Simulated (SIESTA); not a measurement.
A user runs SIESTA on Cd2In3Ag3Te8 (P-4, 16 atoms in the cell) and asks whether the run is sound. The aim is a self-consistent single point with DFT, LDA PW92, numerical atomic orbitals DZP, PseudoDojo LDA standard norm-conserving potentials (rewritten from UPF to PSML).

Cell that was meant: a = 6.6064 Å, b = 6.6064 Å, c = 12.9993 Å, α = 90.00°, β = 90.00°, γ = 90.00°.

Part of the input:

```
XC.authors                   PW92
PAO.BasisSize                DZP
PAO.EnergyShift              0.01 Ry
PAO.SplitNorm                0.001
PAO.SplitTailNorm            false
MeshCutoff                   400 Ry
%block kgrid.MonkhorstPack
    3   0   0  0.0
```

Log, with long lists cut:

```
reinit: Reading from file input.fdf

reinit: System Name: Cd2In3Ag3Te8
reinit: System Label: Cd2In3Ag3Te8

   [... lines left out ...]

outcell: Cell vector modules (Ang)   :    6.606450    6.606450   12.999350
outcell: Cell angles (23,13,12) (deg):     90.0000     90.0000     90.0000
outcell: Cell volume (Ang**3)        :    567.3590
new_DM -- step:     1
Initializing Density Matrix...

Attempting to read DM from file... Failed...
DM filled with atomic data:

InitMesh: MESH = 80 x 80 x 160 = 1024000
InitMesh: Mesh cutoff (required, used) =   400.000   405.271 Ry

stepf: Methfessel-Paxton step function
       Using Hermite-Gauss polynomials of order  0
        iscf     Eharris(eV)        E_KS(eV)     FreeEng(eV)     dDmax    Ef(eV) dHmax(eV)
   scf:    1   -50217.409510   -50299.640814   -50299.640814 27.828409 -2.439582 25.991337
   scf:    2   -50347.441360   -50341.928342   -50341.928342 15.025501 -3.850419  6.868271
   scf:    3   -50345.929533   -50344.331015   -50344.331015  1.599929 -3.714961  2.750549
   scf:    4   -50345.213512   -50344.879205   -50344.879205  1.118560 -3.930169  1.242236
   scf:    5   -50345.016577   -50344.964074   -50344.964074  0.560215 -3.932372  0.399359
   [... lines left out ...]
   scf:   12   -50344.985904   -50344.985904   -50344.985904  0.000270 -3.987269  0.000224
   scf:   13   -50344.985904   -50344.985904   -50344.985904  0.000092 -3.987324  0.000048
   scf:   14   -50344.985904   -50344.985904   -50344.985904  0.000072 -3.987334  0.000037
   scf:   15   -50344.985904   -50344.985904   -50344.985904  0.000041 -3.987345  0.000026
   scf:   16   -50344.985904   -50344.985904   -50344.985904  0.000035 -3.987350  0.000006
   scf:   17   -50344.985904   -50344.985904   -50344.985904  0.000006 -3.987349  0.000002
SCF Convergence by DM+H criterion
max |DM_out - DM_in|         :     0.0000055679
max |H_out - H_in|      (eV) :     0.0000018329
SCF cycle converged after 17 iterations

Using DM_out to compute the final energy and forces

siesta: E_KS(eV) =           -50344.9859

siesta: E_KS - E_eggbox =    -50344.9859

siesta: Atomic forces (eV/Ang):
     1    0.000000   -0.000000   -0.000000
     2    0.000000    0.000000   -0.000000
     3   -0.000000   -0.000000   -0.065918
     4   -0.000000   -0.000000    0.065918
     5   -0.000000    0.000000   -0.000000
     6   -0.000000   -0.000000   -0.039444
     7    0.000000   -0.000000    0.039445
     8    0.000000   -0.000000   -0.000000
     9    0.233045    0.204968    0.176687
    10    0.204968   -0.233044   -0.176687
   [... lines left out ...]
siesta: FreeEng =    -50344.985904
   [... lines left out ...]
siesta:     0.000000    0.027382    0.000000
siesta:     0.000000    0.000000    0.026407

siesta: Cell volume =        567.358991 Ang**3

siesta: Pressure (static):
siesta:                Solid            Molecule  Units
siesta:          -0.00029469         -0.00030865  Ry/Bohr**3
siesta:          -0.02705741         -0.02833886  eV/Ang**3
siesta:         -43.35075180        -45.40386559  kBar
```

Problem. Is this run sound? If not, what is wrong?

Solution. The run is not sound. The fault is a split norm that is too small. The second zeta is cut where the first orbital's tail holds this norm, and too small a value may not be reachable. To fix it, use the usual split norm. The run converged in 17 iterations without an error; against the sound input the free energy rises by 24.4 meV/atom, the pressure goes from -4.44 to -4.34 GPa and the largest force goes from 0.355 to 0.376 eV/Å. The full log also holds: “* WARNING: effective split_norm is quite small. Orbitals will be very similar.”.

The sound input it was made from differs as follows (other fixes are possible):
```diff
-PAO.SplitNorm                0.001
-PAO.SplitTailNorm            false
```

With that input, the run converged in 13 iterations: free energy E − TS -50345.3755 eV; Fermi level (on the code's own zero) -4.08 eV; pressure -4.44 GPa; largest force (vector length) 0.355 eV/Å (DFT, LDA PW92, numerical atomic orbitals DZP, PseudoDojo LDA standard norm-conserving potentials (rewritten from UPF to PSML)).

On the sound input: the starting cell comes from a database of computed structures (which also holds hypothetical and non-ambient phases and stackings), without a prior relaxation at this level. Values carry the incompleteness of an atom-centred basis. With a pressure of about -4 GPa the cell is away from its equilibrium volume at this level. The run gives no clean gap (levels at the Fermi energy touch, overlap or are partly filled at this smearing), which alone does not show that the compound is a metal.
